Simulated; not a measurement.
**ZrSiO₄ (I4₁/amd, No. 141)**

Method: r²SCAN (plane waves, PAW).

Numerical settings: plane-wave cutoff 560 eV, 8×8×8 k mesh, Fermi–Dirac smearing 0.01 eV, scalar-relativistic PAW data made under PBE.

Cell (relaxed at this level):

```xyz
12
Lattice="-3.3115 3.3115 2.9945 3.3115 -3.3115 2.9945 3.3115 3.3115 -2.9945" Properties=species:S:1:pos:R:3 pbc="T T T"
Zr     0.0000     0.0000     0.0000
Zr     0.0000     3.3115     1.4972
Si     0.0000     0.0000     2.9945
Si     3.3115     0.0000     1.4972
O      3.3115     2.0927    -1.0727
O      4.5304     0.0000     0.4245
O      0.0000     1.2189     1.9217
O      2.0927     0.0000     0.4245
O      3.3115     1.2189     2.5699
O      1.2189     0.0000     4.0672
O      3.3115    -1.2189     2.5699
O      2.0927     3.3115     1.0727
```

```yaml
band_gap: 5.24 eV
smallest_direct_gap_on_the_k_points_sampled: 5.46 eV
```

Measured, for comparison: band gap 6 eV (temperature not stated, no zero-point or thermal correction, experimental value as cited; as tabulated in Pruneda and Artacho (2005), arXiv:cond-mat/0410737).

Spin–orbit coupling is not included.

The computed numbers hold no vibrational or temperature effects.

The program is a quantum-chemistry and plane-wave code.
